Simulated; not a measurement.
**(Ga,Al)2O3: AlGaO3**

A 40-atom cell of (Ga,Al)2O3 started in the beta-gallia structure, site fractions Ga 0.500, Al 0.500, short-range order -0.38 in the first shell of the mixed sites (0 is random, a negative value favours unlike neighbours), space group P2/c at the end, an ordered arrangement that its symmetry holds. Ga and Al each fill half of the tetrahedral and half of the octahedral sites. Al prefers octahedral sites, so this is a hypothetical ordering and not the favoured one, and its mixing enthalpy holds for this arrangement alone.

The mixing enthalpy is taken against the end members in the beta-gallia type (which need not be the stable form of Al2O3), relaxed in the same cell and mesh.

Computed with PBE (plane waves to 420 eV, PAW). Scalar-relativistic, without spin–orbit coupling; PBE gaps are too small against experiment. Its k-point mesh 4×2×4, Fermi–Dirac width 0.01 eV.

volume per atom: 10.29 Å³
Ga–O bonds: 1.959 Å on average, from 1.843 to 2.121 (40)
Al–O bonds: 1.885 Å on average, from 1.772 to 2.022 (40)
mixing enthalpy per site of the mixed sublattice: 14 meV
departure of the mean lattice parameter from Vegard's line: under 0.15 %, inside the noise of the relaxations
PBE gap over the mesh and listed points off it: 3.03 eV

```
CELL_PARAMETERS angstrom
      0.00000    -6.02737     0.00000
     11.83911     0.00000    -2.92512
     -0.00484     0.00000     5.77175
ATOMIC_POSITIONS crystal
  Ga 0.99616 0.08941 0.79368
  Al 0.50443 0.09024 0.79554
  Al 0.24557 0.59024 0.79554
  Ga 0.75384 0.58941 0.79368
  Ga 0.99616 0.91059 0.20632
  Al 0.50443 0.90976 0.20446
  Al 0.24557 0.40976 0.20446
  Ga 0.75384 0.41059 0.20632
  Al 0.00139 0.65886 0.31988
  Ga 0.49766 0.65738 0.31007
  Ga 0.25234 0.15738 0.31007
  Al 0.74861 0.15886 0.31988
  Al 0.00139 0.34114 0.68012
  Ga 0.49766 0.34262 0.68993
  Ga 0.25234 0.84262 0.68993
  Al 0.74861 0.84114 0.68012
  O  0.99026 0.16082 0.11373
  O  0.51093 0.16199 0.10403
  O  0.23907 0.66199 0.10403
  O  0.75974 0.66082 0.11373
  O  0.99026 0.83918 0.88627
  O  0.51093 0.83801 0.89597
  O  0.23907 0.33801 0.89597
  O  0.75974 0.33918 0.88627
  O  0.99354 0.17573 0.56381
  O  0.50758 0.17173 0.56867
  O  0.24242 0.67173 0.56867
  O  0.75646 0.67573 0.56381
  O  0.99354 0.82427 0.43619
  O  0.50758 0.82827 0.43133
  O  0.24242 0.32827 0.43133
  O  0.75646 0.32427 0.43619
  O  0.00883 0.49913 0.26056
  O  0.49108 0.49205 0.25389
  O  0.25892 0.99205 0.25389
  O  0.74117 0.99913 0.26056
  O  0.00883 0.50087 0.73944
  O  0.49108 0.50795 0.74611
  O  0.25892 0.00795 0.74611
  O  0.74117 0.00087 0.73944
```
